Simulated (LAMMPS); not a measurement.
Consider a free-standing liquid film of Si, 1800 atoms, at 1940 K in molecular dynamics. The melt is supercooled, as this potential melts silicon well above that temperature, and its potential energy was still falling slowly during the 100 ps of sampling, so the values are those of a film not fully relaxed.

Computed with classical MD, pair style tersoff, file SiC_1994.tersoff, run in LAMMPS.

What does the simulation give for the number density in the middle and the surface tension?

number density in the middle: 0.0481 Å⁻³; surface tension: 0.53 ± 0.09 N/m.
